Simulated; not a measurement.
Start of a relaxation of GaN-ML on ZnO-ML (facing Ga atop O and N atop Zn, held by symmetry; ZnO-ML and GaN-ML a predicted or substrate-bound sheet, here free; layers strained to one cell):

```xyz
4
Lattice="3.2711 0.0000 0.0000 -1.6356 2.8329 0.0000 0.0000 0.0000 21.3500" Properties=species:S:1:pos:R:3 pbc="T T T"
Zn     0.0000     1.8886     9.0000
O      1.6356     0.9443     9.0000
Ga     1.6356     0.9443    12.3500
N      0.0000     1.8886    12.3500
```

Level of theory: PBE+D3(BJ) (plane waves to 420 eV, PAW). No spin–orbit coupling. Its k-point mesh 12×12×1, Fermi–Dirac width 0.01 eV. A dipole correction is on.

Held fixed: the whole cell; free forces relaxed under 0.012 eV/Å.

Q: What does it relax into, and how much energy is released?

A: The energy falls by 0.256 eV, and the end has space group P3m1, which the start had and the run cannot lower; the largest move of an atom within the cell is 0.510 Å (Zn1).

```xyz
4
Lattice="3.2711 0.0000 0.0000 -1.6356 2.8329 0.0000 0.0000 0.0000 21.3500" Properties=species:S:1:pos:R:3 pbc="T T T"
Zn     0.0000     1.8886     9.5098
O      1.6356     0.9443     9.4339
Ga     1.6356     0.9443    11.8448
N      0.0000     1.8886    11.9114
```
